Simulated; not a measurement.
Step 2 of the relaxation of Hf on the Mo site in monolayer 1H MoS2, charge 0: positions (Å) and forces (eV/Å). Level of theory: PBE, PAW (plane waves to 420 eV). Γ-point k-points, no spin polarisation. The relaxation began from host sites, with small random moves.

```
108
Lattice="19.1079 0.0000 0.0000 -9.5540 16.5479 0.0000 0.0000 0.0000 20.0000" Properties=species:S:1:pos:R:3:forces:R:3 pbc="T T T"
Hf     0.0116     1.8257     9.9869    0.0461   -0.0180    0.1363
S      1.7129     0.8494    11.5767   -0.1900    0.0923   -0.1682
S      1.7236     0.8481     8.4148   -0.2294    0.0084    0.2579
Mo    -1.6025     4.6666     9.9918    0.1188   -0.0235    0.0845
S      0.0122     3.8084    11.5603   -0.0718   -0.1622   -0.0560
S      0.0176     3.8119     8.4354   -0.0020   -0.1141    0.0430
Mo    -3.2037     7.3714     9.9990    0.1841    0.0933    0.0064
S     -1.6024     6.4765    11.5596   -0.0799    0.0774    0.0187
S     -1.5978     6.4815     8.4420   -0.0931    0.1071   -0.0802
Mo    -4.7755    10.1141    10.0001   -0.0013   -0.0054   -0.0141
S     -3.1839     9.2043    11.5641   -0.0426    0.0072    0.0055
S     -3.1849     9.2051     8.4349   -0.0294    0.0096   -0.0085
Mo    -6.3574    12.8474     9.9981    0.1145    0.0128    0.0296
S     -4.7702    11.9423    11.5701   -0.0218   -0.0211   -0.0330
S     -4.7702    11.9433     8.4288   -0.0238   -0.0367    0.0189
Mo    -7.9346    15.5631    10.0104    0.4480    0.3768   -0.1612
S     -6.3311    14.6820    11.5563   -0.0038   -0.1384    0.0452
S     -6.3326    14.6851     8.4454   -0.0600   -0.1207    0.0009
Mo     3.2581     1.8384    10.0010   -0.1155   -0.3759    0.0151
S      4.8186     0.9079    11.5616    0.1645    0.0356    0.0082
S      4.8176     0.9120     8.4419    0.1858    0.0099   -0.0212
Mo     1.6283     4.6688    10.0096   -0.2218   -0.0482   -0.1211
S      3.1964     3.6727    11.5710   -0.0142    0.0824   -0.0762
S      3.1941     3.6806     8.4413   -0.0150    0.0431    0.0617
Mo     0.0041     7.3816    10.0036   -0.0740    0.1457    0.0167
S      1.6069     6.4862    11.5693    0.0907    0.0785   -0.0078
S      1.6053     6.4869     8.4403    0.1101    0.0297    0.0265
Mo    -1.5938    10.1275     9.9992    0.0186   -0.1271    0.0201
S     -0.0059     9.2131    11.5689    0.0126    0.0052   -0.0080
S     -0.0039     9.2092     8.4354   -0.0009    0.0165   -0.0236
Mo    -3.1856    12.8609     9.9988    0.1540    0.0929    0.0244
S     -1.5890    11.9586    11.5654   -0.0016   -0.0286   -0.0213
S     -1.5908    11.9573     8.4327    0.0118   -0.0227    0.0019
Mo    -4.7397    15.6173    10.0000   -0.1637   -0.0419    0.0207
S     -3.1641    14.6936    11.5687   -0.0091    0.0208   -0.0181
S     -3.1652    14.6954     8.4324   -0.0013    0.0151   -0.0088
Mo     6.3995     1.8397    10.0019   -0.0834   -0.0792   -0.0047
S      7.9741     0.9104    11.5680    0.0339    0.0422   -0.0052
S      7.9724     0.9102     8.4337    0.0193    0.0473   -0.0166
Mo     4.7761     4.5947    10.0040    0.0588    0.0530    0.0109
S      6.3750     3.6780    11.5645    0.0326    0.0147    0.0115
S      6.3703     3.6788     8.4394    0.0519    0.0122    0.0021
Mo     3.2000     7.3838    10.0024   -0.1035   -0.0396    0.0099
S      4.7767     6.4388    11.5645    0.0509    0.0166    0.0129
S      4.7750     6.4367     8.4400    0.0543    0.0223    0.0004
Mo     1.5871    10.1172     9.9998    0.1283    0.1088    0.0293
S      3.1851     9.2112    11.5672    0.0281    0.0028    0.0062
S      3.1848     9.2097     8.4347    0.0339   -0.0032   -0.0110
Mo     0.0066    12.8655     9.9975   -0.0987    0.1023    0.0350
S      1.5967    11.9528    11.5647   -0.0223   -0.0092   -0.0168
S      1.5966    11.9519     8.4339   -0.0066   -0.0140    0.0040
Mo    -1.5839    15.6230    10.0000    0.0428   -0.0609    0.0129
S      0.0023    14.7020    11.5643    0.0244   -0.0033   -0.0150
S      0.0018    14.7029     8.4346    0.0245    0.0029    0.0029
Mo     9.5506     1.8416     9.9980    0.0813   -0.1377    0.0196
S     11.1370     0.9136    11.5619   -0.0093    0.0309    0.0005
S     11.1361     0.9125     8.4354   -0.0159    0.0197   -0.0145
Mo     7.9634     4.5964    10.0010    0.0191    0.0542   -0.0285
S      9.5548     3.6784    11.5613   -0.0076    0.0001    0.0283
S      9.5511     3.6788     8.4333   -0.0077    0.0003   -0.0034
Mo     6.3680     7.3546    10.0013    0.0539    0.0194    0.0030
S      7.9656     6.4377    11.5605   -0.0126   -0.0020    0.0219
S      7.9637     6.4377     8.4404   -0.0128   -0.0052   -0.0147
Mo     4.7809    10.1112    10.0004   -0.1143    0.0905    0.0204
S      6.3718     9.1938    11.5648    0.0019   -0.0347    0.0012
S      6.3693     9.1915     8.4373    0.0232   -0.0160   -0.0141
Mo     3.1855    12.8716     9.9997   -0.0724   -0.1288    0.0130
S      4.7689    11.9432    11.5682    0.0137   -0.0218   -0.0141
S      4.7707    11.9430     8.4345    0.0115   -0.0203   -0.0046
Mo     1.5902    15.6217     9.9998   -0.0208    0.0144   -0.0017
S      3.1767    14.7018    11.5687   -0.0064    0.0054   -0.0299
S      3.1755    14.7003     8.4315    0.0001    0.0103    0.0064
Mo    12.7207     1.8358     9.9965   -0.0517   -0.1083    0.0349
S     14.2984     0.8953    11.5590   -0.1934    0.0848    0.0340
S     14.2947     0.8948     8.4350   -0.1336    0.0727   -0.0118
Mo    11.1439     4.5936     9.9965   -0.0426    0.0420    0.0064
S     12.7336     3.6779    11.5563    0.0186   -0.0261    0.0321
S     12.7310     3.6734     8.4353    0.0042    0.0022   -0.0673
Mo     9.5574     7.3593     9.9997   -0.0540   -0.0677   -0.0042
S     11.1460     6.4320    11.5619   -0.0027    0.0180   -0.0100
S     11.1439     6.4339     8.4364    0.0083    0.0183   -0.0120
Mo     7.9621    10.1102    10.0001   -0.0164   -0.0136   -0.0204
S      9.5537     9.1956    11.5630    0.0247   -0.0270    0.0054
S      9.5525     9.1948     8.4336    0.0122   -0.0209    0.0052
Mo     6.3591    12.8481    10.0017   -0.0671    0.0502   -0.0097
S      7.9581    11.9453    11.5624    0.0309   -0.0476    0.0513
S      7.9617    11.9498     8.4404    0.0218   -0.0611   -0.0159
Mo     4.7666    15.6077     9.9983   -0.2286   -0.0501    0.0130
S      6.3408    14.6734    11.5726   -0.0885   -0.1203   -0.0474
S      6.3426    14.6722     8.4285   -0.0672   -0.1141    0.0723
Mo    15.8545     1.8167     9.9993    0.1730   -0.1680   -0.0724
S     17.3983     0.8484    11.5804    0.1530    0.1456   -0.2210
S     17.4023     0.8385     8.4285    0.0696    0.1724    0.0935
Mo    14.3267     4.5941     9.9909    0.0461    0.0559    0.0058
S     15.9225     3.6792    11.5324    0.0183   -0.0066    0.1773
S     15.9277     3.6744     8.4467   -0.0235   -0.0038   -0.0912
Mo    12.7371     7.3530     9.9986    0.0096    0.0086   -0.0025
S     14.3265     6.4303    11.5595   -0.0396    0.0194    0.0138
S     14.3266     6.4395     8.4331   -0.0356   -0.0185   -0.0263
Mo    11.1474    10.1063     9.9969   -0.0123    0.0606    0.0078
S     12.7401     9.1913    11.5607   -0.0148   -0.0173    0.0164
S     12.7413     9.1918     8.4367   -0.0146   -0.0096   -0.0234
Mo     9.5565    12.8638    10.0066   -0.1388    0.0112   -0.0108
S     11.1503    11.9405    11.5602    0.0241   -0.0100    0.0521
S     11.1449    11.9489     8.4377    0.0236   -0.0446   -0.0169
Mo     7.9034    15.5759    10.0040    0.0653    0.0567    0.1173
S      9.5426    14.6990    11.5649    0.0017   -0.0127    0.0213
S      9.5340    14.7026     8.4636    0.1324   -0.0414   -0.1691
```

The cell's energy here lies 0.066 eV above the relaxed end, reached after 5 steps.
